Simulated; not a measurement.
Band offset of GaAs/ZnSe (001) on GaAs by the potential line-up, from a (001) superlattice of 6 double layers of GaAs and 6 of ZnSe (both in the zinc blende type), in-plane lattice that of GaAs; at each interface one plane holds the two cations half and half, in a 2x1 pattern; the cell holds Zn12Ga12As12Se12. Offsets are the edge of ZnSe less that of GaAs.

Levels used, each named beside its values: PBE (plane waves to 420 eV, PAW); HSE06 (plane waves to 420 eV, PAW). Geometries and values that name no level are of the first. Spin–orbit coupling is left out; PBE gaps are too small against experiment. Its k-point mesh 4×8×1, Fermi–Dirac width 0.01 eV. HSE06 ran on meshes of its own (5×5×4); its edges and gaps are taken over the mesh and over extra points off it, mostly where PBE has its edges.

| quantity (eV) | GaAs | ZnSe |
|---|---|---|
| valence edge over the bulk's mean potential (HSE06) | 1.198 | 0.733 |
| conduction edge over the same (HSE06) | 2.193 | 2.964 |

In the superlattice the mean electrostatic potential energy in ZnSe lies -0.750 eV against that in GaAs (PBE).

Work out the offsets.

Valence: 0.733 − (1.198) + (-0.750) = -1.22 eV. Conduction: 2.964 − (2.193) + (-0.750) = +0.02 eV.
